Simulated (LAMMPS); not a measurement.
MD of Al (fcc) with 50 % of Al sites Cu at zero pressure over temperature, 864 atoms; each row names its start.

Model: classical MD, pair style meam, file AlSiMgCuFe.meam (LAMMPS).

```json
[
 {"T (K), start": "300, crystal", "state": "crystal; no diffusion seen in 30 ps", "volume": "14.2309 ± 0.0002 Å³/atom", "enthalpy": "-3.5072 ± 0.0001 eV/atom", "first peak of g(r), Al-Cu": "2.71 Å, height 8.0", "coordination number of Al by Cu": "6.02 (counted to 3.22 Å)", "D(Al)": "-", "D(Cu)": "-", "viscosity": "-"},
 {"T (K), start": "800, crystal", "state": "crystal; no diffusion seen in 30 ps", "volume": "14.4283 ± 0.0004 Å³/atom", "enthalpy": "-3.3864 ± 0.0002 eV/atom", "first peak of g(r), Al-Cu": "2.72 Å, height 5.8", "coordination number of Al by Cu": "5.93 (counted to 3.30 Å)", "D(Al)": "-", "D(Cu)": "-", "viscosity": "-"},
 {"T (K), start": "1090, melt", "state": "liquid", "volume": "15.344 ± 0.008 Å³/atom", "enthalpy": "-3.195 ± 0.001 eV/atom", "first peak of g(r), Al-Cu": "2.65 Å, height 4.1", "coordination number of Al by Cu": "5.76 (counted to 3.26 Å)", "D(Al)": "(5.0 ± 0.2) × 10^-6 cm²/s", "D(Cu)": "(7.6 ± 0.2) × 10^-6 cm²/s", "viscosity": "-"},
 {"T (K), start": "1320, melt", "state": "liquid", "volume": "15.80 ± 0.01 Å³/atom", "enthalpy": "-3.093 ± 0.002 eV/atom", "first peak of g(r), Al-Cu": "2.65 Å, height 3.6", "coordination number of Al by Cu": "5.51 (counted to 3.30 Å)", "D(Al)": "(1.62 ± 0.04) × 10^-5 cm²/s", "D(Cu)": "(2.16 ± 0.07) × 10^-5 cm²/s", "viscosity": "5.8 ± 0.6 mPa s"},
 {"T (K), start": "1600, melt", "state": "liquid", "volume": "16.351 ± 0.005 Å³/atom", "enthalpy": "-2.9779 ± 0.0005 eV/atom", "first peak of g(r), Al-Cu": "2.62 Å, height 3.2", "coordination number of Al by Cu": "5.58 (counted to 3.46 Å)", "D(Al)": "(3.66 ± 0.09) × 10^-5 cm²/s", "D(Cu)": "(4.1 ± 0.2) × 10^-5 cm²/s", "viscosity": "3.4 ± 0.3 mPa s"}
]
```

Caution (rows 300, crystal; 800, crystal): the random arrangement on this lattice is imposed, and need not be a phase that exists in equilibrium.

Caution (rows 800, crystal; 1090, melt; 1320, melt; 1600, melt): a run this short can hold a crystal over, or a liquid under, the potential's own melting point, which these runs don't give.

Caution (row 1320, melt): enthalpy drifts during the constant-pressure average: a transition or slow ageing; fluctuation values are void.

States go by the mean squared displacement: a species diffuses where it passes 1.5 Å², still rises and gives D over 1e-6 cm²/s; a crystal has left its structure where atoms lie 0.35 Å off their sites on average or a cubic box changes its shape by 3 %, or the axial ratios of another lie 8 % off the starting cell's, which the potential's own relaxation can also do.

Errors of D are the spread over four groups of atoms in one short run; a floor of about 5 %, a picked value, is safer.

Uncertainties are statistical and leave out the potential's own error.
